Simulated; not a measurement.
## Effect of isotropic strain −3.80 % on YP

The reference is YP in the rock salt structure (space group Fm-3m, No. 225; a = 5.683 Å).

Modification: the cell is scaled by 0.9620 in all directions, atoms relaxed at fixed cell.

Method: DFT with r2SCAN, PAW potentials and a 500 eV plane-wave cutoff, no SOC. Γ-centred 14×14×14 mesh, Fermi–Dirac width 0.05 eV.

The space group remains Fm-3m (No. 225) and the energy goes up by 93 meV/atom. The band gap is still zero.

Final structure:

```
CELL_PARAMETERS angstrom
      0.00000     2.73353     2.73353
      2.73353     0.00000     2.73353
      2.73353     2.73353     0.00000
ATOMIC_POSITIONS crystal
  Y  0.00000 0.00000 0.00000
  P  0.50000 0.50000 0.50000
```

Stability against distortions was not tested. The final runs are not spin-polarised. A zero or small gap of YP can be the functional's error rather than a property of the material.
